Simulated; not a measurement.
Take W in the bcc (W type) structure (space group Im-3m, No. 229; relaxed with 0.1 eV smearing) as the base.

```
W
1.0
   -1.59190     1.59190     1.59190
    1.59190    -1.59190     1.59190
    1.59190     1.59190    -1.59190
W
1
Direct
  0.00000   0.00000   0.00000
```

Cartesian axes are those of the cell as printed.

Calculations: PBE, without spin-orbit coupling.

Before the change:

| Property | Value |
|---|---|
| Pressure | 0.0 GPa |
| Band gap | zero |

The change: tensile biaxial strain of 4.55 % in the plane normal to [001], as in epitaxy on a mismatched substrate; the out-of-plane cell vector and the atoms relax.

### Question
How does this affect the out-of-plane strain?

### Answer
The out-of-plane strain comes out as -3.22 %.

### Question
What does the calculation give for the pressure after the change?

### Answer
The pressure (mean of the normal stresses, compression positive) goes from zero to -14.2 GPa.

### Question
Estimate the effect on the band gap.

### Answer
The band gap is still zero.

Stability against distortions was not tested. All final runs are without spin polarisation.
